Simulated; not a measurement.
# Response to strain in SrCl2

Base system: SrCl₂ in the fluorite structure (space group Fm-3m, No. 225; a = 7.041 Å). Axes: x, y, z lie along the cube axes.

Strains are applied to the cell and any free atomic positions relax; under biaxial strain the out-of-plane vector relaxes too.

Level of theory: PBE (PAW; 420 eV plane waves; scalar-relativistic without spin-orbit coupling).

```tsv
variant	gap character	band gap	electron mass	ratio −ε⊥/ε∥
base	–	5.24 eV	0.38 mₑ (at Γ)	–
biaxial strain −3.00 %, plane normal [001], relaxed out of plane	indirect, X → Γ	5.21 eV	0.31 mₑ out of plane, 0.49 mₑ in plane (at Γ)	0.56
biaxial strain −2.00 %, plane normal [001], relaxed out of plane	indirect, X → Γ	5.25 eV	0.33 mₑ out of plane, 0.43 mₑ in plane (at Γ)	0.55
biaxial strain −1.50 %, plane normal [001], relaxed out of plane	indirect, X → Γ	5.25 eV	0.34 mₑ out of plane, 0.42 mₑ in plane (at Γ)	0.54
biaxial strain −1.00 %, plane normal [001], relaxed out of plane	indirect, X → Γ	5.25 eV	?	?
biaxial strain −0.50 %, plane normal [001], relaxed out of plane	indirect, X → Γ	5.25 eV	0.37 mₑ out of plane, 0.39 mₑ in plane (at Γ)	–
biaxial strain +0.50 %, plane normal [001], relaxed out of plane	indirect, M → Γ	5.18 eV	–	–
biaxial strain +1.00 %, plane normal [001], relaxed out of plane	indirect, M → Γ	5.11 eV	0.41 mₑ out of plane, 0.38 mₑ in plane (at Γ)	0.50
biaxial strain +2.00 %, plane normal [001], relaxed out of plane	indirect, M → Γ	4.99 eV	0.43 mₑ out of plane, 0.37 mₑ in plane (at Γ)	0.48
biaxial strain +3.00 %, plane normal [001], relaxed out of plane	indirect, M → Γ	4.85 eV	0.45 mₑ out of plane, 0.37 mₑ in plane (at Γ)	0.46
```

### Question
What belongs in the blanks?

### Answer

- biaxial strain −1.00 %, plane normal [001], relaxed out of plane, electron mass: 0.36 mₑ out of plane, 0.40 mₑ in plane (at Γ)
- biaxial strain −1.00 %, plane normal [001], relaxed out of plane, ratio −ε⊥/ε∥: 0.53

Effective masses come from finite differences of ±0.01 Å⁻¹. Whether these cells are dynamically stable was not tested. k-point labels follow each cell's own Brillouin zone.
